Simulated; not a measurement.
The starting structures come from a database of crystals and need not be the phases stable at ambient conditions.

By LDA and PBEsol, the system below comes out a metal.

Input:

```xyz
1
Lattice="2.8705 0.0000 0.0000 -0.9568 2.7063 0.0000 0.9568 1.3532 2.3437" Properties=species:S:1:pos:R:3 pbc="T T T"
Au     0.0000     0.0000     0.0000
```

Space group of this cell: Im-3m, bcc (W type). The cell is taken as given; by PBEsol its mean pressure is -9.4 GPa.

G/A is the ballistic (Sharvin) conductance of the perfect crystal per area. The current runs along the normal of the first two printed vectors, the (110) plane. All runs by the program, plane waves and PAW, without spin-orbit coupling; the base is PBEsol.

| run | mean pressure (GPa) | G/A, both spins (10¹⁵ S/m²) |
|---|---|---|
| base | -9.4 | 0.84 |
| all lengths scaled by 0.98 | -0.8 | [?] |
| all lengths scaled by 1.02 | -15.0 | [?] |
| lda in place of pbesol | -13.5 | 0.84 |

**Question.** Fill in the missing entries.

**Answer.** 
- all lengths scaled by 0.98, G/A, both spins (10¹⁵ S/m²): 0.87
- all lengths scaled by 1.02, G/A, both spins (10¹⁵ S/m²): 0.81
